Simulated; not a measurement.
GaP under load (space group R3m), PBEsol with spin-orbit coupling, rigid bands. Condition of this run: uniaxial stress along [111] of -2 GPa (compression positive) (the target of the relaxation). Band gap 1.39 eV, N_c = 4.75e19 cm⁻³ and N_v = 1.25e19 cm⁻³ at 300 K, conductivity masses of 0.347 mₑ (electrons) and 0.436 mₑ (holes). Take k_BT = 0.02585 eV.

Question: A film of it is 8 nm thick. Estimate the confinement energies in an infinite well.

Answer: ħ²π²/(2m t²) = 0.376 eV·nm²/(m/mₑ × t²) gives 16.9 meV for electrons and 13.5 meV for holes, so the gap would widen to about 1.42 eV. Finite barriers and nonparabolic bands lower this, and with several valleys or bands the heaviest mass along the normal sets the lowest level, not this average.

Question: What thermal injection velocity √(2k_BT/πm) limits a ballistic channel?

Answer: 9.13e6 cm/s for electrons and 8.15e6 cm/s for holes, a ratio of √(m_h/m_e) = 1.12, for dilute carriers.

Question: What built-in voltage has an abrupt junction with N_A = 1e17 and N_D = 1e17 cm⁻³, all dopants ionised?

Answer: V_bi = E_g/e − (k_BT/e) ln(N_c N_v/(N_A N_D)) = 1.39 − 0.02585 × 10.99 = 1.11 V, for the computed gap.

Rigid bands with the computed gap; masses take one relaxation time for all states.
